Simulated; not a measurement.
Consider the formation energy of KAl13 (Pm-3) from the elements. Reaction: K (bcc) + 13 Al (fcc) → KAl13 (Pm-3). A negative value means that the right-hand side lies lower. The value is per atom of the solid.

KAl13 (Pm-3), 14 atoms in the cell; this is a structure built by hand that this text hasn't matched to a measured one, k-point mesh 8×8×8 on the run's own vectors.
```
CELL_PARAMETERS angstrom
      7.08602     0.00000     0.00000
      0.00000     7.08602     0.00000
      0.00000     0.00000     7.08602
ATOMIC_POSITIONS crystal
  Al 0.00000 0.00000 0.00000
  Al 0.00000 0.20394 0.31705
  Al 0.00000 0.20394 0.68295
  Al 0.00000 0.79606 0.31705
  Al 0.00000 0.79606 0.68295
  Al 0.20394 0.31705 0.00000
  Al 0.20394 0.68295 0.00000
  Al 0.79606 0.31705 0.00000
  Al 0.79606 0.68295 0.00000
  Al 0.31705 0.00000 0.20394
  Al 0.68295 0.00000 0.20394
  Al 0.31705 0.00000 0.79606
  Al 0.68295 0.00000 0.79606
  K  0.50000 0.50000 0.50000
```

K (bcc, Im-3m), 1 atom in the cell, k-point mesh 16×16×16 on the run's own vectors. Conventional cell: a = 5.279 Å, b = 5.279 Å, c = 5.279 Å, α = 90.00°, β = 90.00°, γ = 90.00°.

Al (fcc, Fm-3m), 1 atom in the cell, k-point mesh 26×26×26 on the run's own vectors. Conventional cell: a = b = c = 4.042 Å, α = β = γ = 90.00°.

Computed with an electronic-structure code (plane waves, PAW), the program's default PAW set, cutoff 420 eV. The structures are at rest with PBE. Neutral cells; Fermi-Dirac smearing of at most 0.10 eV in the solids, energies taken to zero width. A dispersion term (D3(BJ), or D4 for r2SCAN) was computed beside these levels and is taken off wherever the name lacks it. No zero-point or thermal terms. No structure search was made; lower ones may exist.

Predict the value from PBE.

0.24 eV/atom, for K (bcc) + 13 Al (fcc) → KAl13 (Pm-3).

The program is a quantum-chemistry and plane-wave code.
